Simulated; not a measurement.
V_Zn (wurtzite ZnO host)

Computed with PBE, PAW (plane waves to 420 eV). The supercell holds 96 host sites (3×2×2 repeats of a cell of 8 atoms), with a 2×2×2 shifted k-point sampling for the final energies. Site at the start: the Zn site. Finite-size correction: monopole term and site-potential alignment. Dielectric constants: PBE linear response of the host. Host gap at this level: 0.74 eV. A cell of this size leaves errors of a few tenths of an eV. PBE underestimates the host's gap, which shifts levels and can delocalise carriers. Spin–orbit coupling is left out. Each state is the lowest found from its start.

Formation energies E_f are given with the Fermi level at the valence-band maximum. Chemical conditions: O-rich (Δμ(Zn) = -2.85 eV; only phases computed here count, gases as isolated molecules at 0 K); Zn-rich (Δμ(Zn) = 0.00 eV; only phases computed here count, gases as isolated molecules at 0 K). Reference phases: Zn: hcp Zn.

Charges with a result: +1, 0, −1, −2. Others weren't obtained, and one of them could lie lower, also by skipping a charge.

```csv
charge,moment (μB),largest move off a lattice site (Å),image correction with alignment (eV),"E_f, O-rich (eV)","E_f, Zn-rich (eV)",above the lowest spin state (eV)
+1†,fractional,0.22,-0.20,–,–,0.00
+1†,fractional,0.22,-0.20,–,–,0.00
0†,1.9,0.22,0.00,2.45,5.30,0.00
0†,not spin-polarised,0.23,0.00,2.50,5.35,0.05
−1,1.0,0.23,0.39,2.61,5.46,0.00
−1,1.0,0.23,0.39,2.61,5.46,0.00
−2,not spin-polarised,0.27,1.05,3.21,6.06,0.00
```

† Not settled in this cell, so no level is given: charge +1: fractional moment, a level filled in part, carriers not clearly localised, level within 0.1 eV of a band edge or past it; charge 0: carriers not clearly localised.

Starting moments that weren't kept: charge +1 began with 3 μB and ended with 1.2; charge −1 began with 3 μB and ended with 1.0.

Transition levels above the valence-band maximum: ε(−1/−2) = 0.60 eV. With a charge missing or unsettled, these needn't be thermodynamic levels.

Flagged in the runs: a host whose relaxation on this sampling wasn't shown to rest.

All states together cost roughly 14 core-hours.
